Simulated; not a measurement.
Terminations of the (111) surface of fcc Ni, ferromagnetic, measured from the surface 'clean 1x1'. Atoms come from or go to: Cr: bcc Cr, antiferromagnetic, Cu: fcc Cu, Ga: alpha gallium, Ge: germanium, Mn: fcc-type Mn, layered antiferromagnet, Ni: fcc Ni, ferromagnetic, Pb: fcc Pb, Sn: beta tin, Te: trigonal Te. ΔE is the energy of forming the row's surface from that one (negative: more stable at these reservoirs); the vacuum level's shift is aligned on the shared bottom. No zero-point or thermal terms. These are constructed structures in small cells; real faces may alloy, dewet or reconstruct in larger ones, and not all known structures of the face are among them. Slabs of about 10 Å with all that they carry, Fermi-Dirac smearing of 0.1 eV. Bottom of the slabs: a bare face, its two planes held. Relaxed from the named starts with such symmetry as they have, on meshes of like density; energies extrapolated to zero smearing; no spin-orbit coupling, no U. Spin-polarised runs, if any, are marked in brackets, and their order is one that fits the cell; the others ran without spin. Where a second, spin-polarised start was run, the lower counts. A dash marks a value that is undefined for that row (no clear gap, or no work function of a gapped slab) or was not read reliably on its mesh.

These are PBE (plane waves to 420 eV, PAW) values and carry that method's errors.

```tsv
surface	atoms added per 1x1	ΔE per 1x1 (eV)	shift of the vacuum level (eV)	work function (eV)
(√3x√3)R30° layer of Te, one a cell, on the site that continues the host's stacking [spin, 10.8 μB a cell]	+0.333 Te	-0.53	-0.69	4.37
a pseudomorphic layer of Cr in the host's stacking [spin, 3.1 μB a cell]	+1 Cr	0.61	0.38	5.44
(√3x√3)R30° surface alloy, Ge on one Ni site of the top plane [spin, 9.4 μB a cell]	+0.333 Ge, -0.333 Ni	-0.57	-0.25	4.81
one row in 2 of the top plane missing [spin, 7.3 μB a cell]	-0.5 Ni	0.38	-0.89	4.16
one row in 3 of the top plane missing [spin, 11.2 μB a cell]	-0.333 Ni	?	-0.47	4.59
a layer of Ga in place of the third plane [spin, 2.5 μB a cell]	+1 Ga, -1 Ni	?	0.10	5.18
a layer of Cu in place of the second plane [spin, 2.9 μB a cell]	+1 Cu, -1 Ni	0.06	0.12	5.18
a pseudomorphic layer of Mn in the host's stacking [spin, 1.8 μB a cell]	+1 Mn	0.50	0.20	5.27
p(2x2) layer of Pb, one a cell, on the site that continues the host's stacking [spin, 14.6 μB a cell]	+0.25 Pb	-0.24	-1.19	3.88
a pseudomorphic layer of Cr in the other hollow [spin, 3.2 μB a cell]	+1 Cr	0.61	0.39	5.45
(√3x√3)R30° surface alloy, Sn on one Ni site of the top plane [spin, 9.5 μB a cell]	-0.333 Ni, +0.333 Sn	-0.54	-0.80	4.26
a pseudomorphic layer of Ga in the other hollow [spin, 3.5 μB a cell]	+1 Ga	-0.28	-1.09	3.97
```

Problem. What belongs in the gaps?

Solution. 
- one row in 3 of the top plane missing [spin, 11.2 μB a cell], ΔE per 1x1 (eV): 0.27
- a layer of Ga in place of the third plane [spin, 2.5 μB a cell], ΔE per 1x1 (eV): 0.16
